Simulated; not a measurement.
Output of an unnamed-code run (abridged):

```
WARN basis.ecutwfc = 899.3363154299033 eV is below the records' recommended cutoff, and the density's cutoff is lower with it unless basis.ecutrho_ratio is …
WARN dft: RAYON_NUM_THREADS=1 ignored (pool sized by the plan → 1); use --threads N
Pseudopotentials: kind: paw
Pseudopotential: Al, paw, valence charge 11
Pseudopotential: P, paw, valence charge 5
Crystal: 8 atoms, lattice volume = 353.116 Å³
Basis set: ecut = 899.3363154299033 eV, 21663 PW (Γ), exchange–correlation on 90×120×540 points (8 copies of the dense FFT grid, shifted against one another)
Bands: 40, of which v1, the nominal top of the filled ones, is band 32 counted from 1 (31 counted from 0)
Symmetry: 1 space group operations
Space group: P1 (ITA 1), of the structure as read, at distance tolerance 7.1e-5 Å
k-points: 26 of 48 (time reversal used)
Initial density: superposition of atomic densities (neutral atoms: chi_scale 0, normalization atom)
Initial wavefunctions: pseudopotential atomic-orbital guess
Eigensolver: davidson
Functional: x = pbe(κ = 0.804, μ = 0.2195149727645171), c = pbe(β = 0.06672455060314922)
SCF iter   1: F=—  HF=-12750.070399 eV  |F-HF|=—  |Δ(HF+E_count)|=         —  Δρ=3.67e-2  dr2=5.32e1  ethr=3.10e-3  ⟨swp⟩=11.0  Hψ=5749  notcnv=0  defer=10
all-band conjugate gradients solve this SCF's bands
preconditioner: auto → LDOS
SCF iter   2: F=—  HF=-12748.507075 eV  |F-HF|=—  |Δ(HF+E_count)|=    1.56e0  S|Δr|=    0.00e0  Δρ=1.98e-2  dr2=2.04e1  ethr=3.10e-3  ⟨swp⟩=4.3  Hψ=2090  notcnv=0  defer=64
SCF iter   3: F=—  HF=-12747.653509 eV  |F-HF|=—  |Δ(HF+E_count)|=   8.54e-1  S|Δr|=    0.00e0  Δρ=6.89e-3  dr2=1.15e0  ethr=3.10e-3  ⟨swp⟩=3.7  Hψ=1959  notcnv=0  defer=54
SCF iter   4: F=—  HF=-12747.574280 eV  |F-HF|=—  |Δ(HF+E_count)|=   7.92e-2  S|Δr|=    0.00e0  Δρ=2.86e-3  dr2=1.07e-1  ethr=1.79e-3  ⟨swp⟩=2.2  Hψ=1326  notcnv=0  defer=54
SCF iter   5: F=—  HF=-12747.564755 eV  |F-HF|=—  |Δ(HF+E_count)|=   9.53e-3  S|Δr|=    0.00e0  Δρ=1.87e-3  dr2=5.66e-2  ethr=1.68e-4  ⟨swp⟩=3.0  Hψ=1549  notcnv=0  defer=56
SCF iter   6: F=—  HF=-12747.562338 eV  |F-HF|=—  |Δ(HF+E_count)|=   2.42e-3  S|Δr|=    0.00e0  Δρ=6.06e-4  dr2=7.39e-3  ethr=8.85e-5  ⟨swp⟩=1.1  Hψ=987  notcnv=0  defer=56
SCF iter   7: F=—  HF=-12747.561668 eV  |F-HF|=—  |Δ(HF+E_count)|=   6.71e-4  S|Δr|=    0.00e0  Δρ=3.39e-4  dr2=4.46e-3  ethr=1.16e-5  ⟨swp⟩=1.8  Hψ=1127  notcnv=0  defer=56
SCF iter   8: F=—  HF=-12747.561438 eV  |F-HF|=—  |Δ(HF+E_count)|=   2.29e-4  S|Δr|=    0.00e0  Δρ=1.17e-4  dr2=2.86e-4  ethr=6.97e-6  ⟨swp⟩=1.1  Hψ=1007  notcnv=0  defer=56
SCF iter   9: F=—  HF=-12747.561413 eV  |F-HF|=—  |Δ(HF+E_count)|=   2.56e-5  S|Δr|=    0.00e0  Δρ=4.56e-5  dr2=3.43e-5  ethr=4.46e-7  ⟨swp⟩=2.0  Hψ=1325  notcnv=0  defer=56
SCF iter  10: F=—  HF=-12747.561350 eV  |F-HF|=—  |Δ(HF+E_count)|=   6.27e-5  S|Δr|=    0.00e0  Δρ=1.86e-5  dr2=6.46e-6  ethr=5.36e-8  ⟨swp⟩=1.8  Hψ=1203  notcnv=0  defer=56
SCF iter  11: F=—  HF=-12747.561350 eV  |F-HF|=—  |Δ(HF+E_count)|=   2.42e-7  S|Δr|=    0.00e0  Δρ=5.73e-6  dr2=3.80e-7  ethr=1.01e-8  ⟨swp⟩=2.2  Hψ=1295  notcnv=0  defer=56
SCF iter  12: F=—  HF=-12747.561350 eV  |F-HF|=—  |Δ(HF+E_count)|=   2.44e-9  S|Δr|=    0.00e0  Δρ=3.09e-6  dr2=2.12e-7  ethr=1.56e-10  ⟨swp⟩=20.9  Hψ=6417  notcnv=0
SCF iter  13: F=-12747.561350 eV  HF=-12747.561350 eV  |F-HF|=1.58e-8  |Δ(HF+E_count)|=   2.20e-9  S|Δr|=    0.00e0  Δρ=1.06e-6  dr2=2.03e-8  ethr=1.56e-10  ⟨swp⟩=4.0  Hψ=3602  notcnv=0
SCF 1 converged in 13 iterations: F = -12747.561350 eV  dr2 = 2.03e-8
SCF converged after 13 iterations
Stability not checked (fill_not_monotonic)
Free energy (F): -12747.561350 eV
Harris-Foulkes:  -12747.561350 eV  (|F-HF|=1.58e-8)
Internal energy: -12747.560598 eV  (E = F + TS)
E sigma→0 (E₀):  -12747.561099 eV
Entropy (-TS):   -0.000751 eV (-0.094 meV/atom)
Fermi energy:    -0.063544 eV
Step filling:    the computed levels leave a gap of 0.0075 eV = 0.1 smearing widths
--- Per-component energies (eV) ---
  E_band       = -2520.330042
  E_kinetic    = 1266.616480
  E_local      = -39326.254292  (includes V_loc(G=0)·N_el)
  E_nonlocal   = 1529.079925
  E_hartree    = 17419.830767
  E_xc         = -675.679871
  E_vxc        = -602.338884  (∫ρ·V_xc dr)
  E_paw        = -3408.891992  (= ΣΔE_a)
  E_vpaw       = -227.095626  (= ΣTr[D̂ρ^β])
  E_aug_tail   = -0.000088  (compensation charges beyond the density's cutoff)
  E_ewald      = 10447.738472
  E_smearing   = -0.000751  (= −TS)
  E_closure    = 0.000000  (closes the sum)
  Σ components = -12747.561350   (vs F -12747.561350, Δ=0.00e0)
--- Forces (eV/Å), atoms counted from 1 ---
  atom   1  Al     0.35170910    -0.34983923    -0.71381592
  atom   2  Al    -0.07132903     0.15519845    -0.32054673
  atom   3  Al    -0.40077532     0.00267554     0.36373376
  atom   4  Al    -0.51947940    -0.15042581     0.12733832
  atom   5  P      0.07930016     0.00089002    -0.05069494
  atom   6  P     -0.39699477    -0.20536423     0.44991719
  atom   7  P      0.50750435     0.46018248     0.40191599
  atom   8  P      0.45006386     0.08667940    -0.25781853
  max |Σ_I F_I| component: 2.92e-5 eV/Å
--- Stress (GPa, compression-positive) ---
        0.757218      -0.018723      -0.288261
       -0.018723      -0.584102       0.196404
       -0.288261       0.196404       1.018144
  P = ⅓ Tr σ = 0.3971 GPa (3.971 kbar)
  The stress holds the Pulay correction. Without it, at fixed plane waves, as pw.x and ABINIT print it: P = 0.3949 GPa
--- Band table (eV; the first three rows and the last of 26) ---
  k-point 0: bands = ["-103.6705", "-103.3844", "-102.8712", "-102.1391", "-65.1973", "-65.1252", "-65.0943", "-64.8592", "-64.8519", "-64.8297", "-64.3399", "-64.3362", "-64.3216", "-63.6209", "-63.6118", "-63.5669", "-12.0328", "-11.2610", [...]
  k-point 1: bands = ["-103.6705", "-103.3844", "-102.8712", "-102.1391", "-65.1974", "-65.1252", "-65.0943", "-64.8593", "-64.8519", "-64.8297", "-64.3400", "-64.3362", "-64.3216", "-63.6209", "-63.6118", "-63.5669", "-11.8442", "-11.1052", [...]
  k-point 2: bands = ["-103.6705", "-103.3844", "-102.8712", "-102.1391", "-65.1974", "-65.1252", "-65.0943", "-64.8593", "-64.8519", "-64.8297", "-64.3401", "-64.3362", "-64.3216", "-63.6210", "-63.6118", "-63.5669", "-11.3366", "-10.7521", [...]
  k-point 25: bands = ["-103.6705", "-103.3844", "-102.8712", "-102.1391", "-65.1973", "-65.1252", "-65.0945", "-64.8592", "-64.8519", "-64.8299", "-64.3399", "-64.3362", "-64.3218", "-63.6209", "-63.6118", "-63.5671", "-10.8294", "-10.6759", [...]
```

The structure:

```
CELL_PARAMETERS angstrom
      3.86997     0.00000     0.00000
     -3.86997     3.86997     0.00000
      0.00000     0.00000    23.57770
ATOMIC_POSITIONS crystal
  Al 0.99180 0.99788 0.47165
  Al 0.00256 0.50044 0.35559
  Al 0.00842 0.00393 0.70204
  Al 0.00896 0.50149 0.58510
  P  0.50632 0.50617 0.29908
  P  0.51031 0.00513 0.41351
  P  0.48167 0.48785 0.52819
  P  0.48996 0.99712 0.64484
```

### Question
What input produced this log?

### Answer
Other spellings and defaults could give the same log, and not every line can be read from it. The input that was run (DFT, PBE, plane waves, harder PAW files (source: dft)):

Unnamed-code input:
```yaml
crystal:
  lattice:
    - [3.86997400, 0.00000000, 0.00000000]
    - [-3.86997400, 3.86997400, 0.00000000]
    - [0.00000000, 0.00000000, 23.57770000]
  atoms:
    - { symbol: Al, position: [-0.00820200, -0.00211900, 0.47165000] }
    - { symbol: Al, position: [0.00255700, 0.50044200, 0.35559300] }
    - { symbol: Al, position: [0.00842200, 0.00393000, 0.70203700] }
    - { symbol: Al, position: [0.00896300, 0.50148600, 0.58509500] }
    - { symbol: P, position: [0.50631600, 0.50616600, 0.29908100] }
    - { symbol: P, position: [0.51031000, 0.00513200, 0.41350700] }
    - { symbol: P, position: [0.48167100, 0.48784700, 0.52819500] }
    - { symbol: P, position: [0.48996400, -0.00288400, 0.64484100] }
basis:
  ecutwfc: 66.1 Ry
kpoints:
  mp_grid:
    grid: [8, 6, 1]
hamiltonian:
  xc: pbe
  pseudopotentials:
    kind: paw
    source: dft
scf:
  occupations:
    method: cold
    width: 0.0037 Ry
output:
  forces: true
  eigenvalues: true
  stress: true
```

The starting cell comes from a database of computed structures (which also holds hypothetical and non-ambient phases and stackings), without a prior relaxation at this level. The slab is cut from that crystal, and its faces are unrelaxed. Its atoms were displaced at random. Spin polarisation is off, though cut faces can carry moments; the slab shows no gap. The two faces of this cut differ, and no dipole correction was used. The cutoff lies below the one recommended for these files.

The unnamed code is an electronic-structure program.
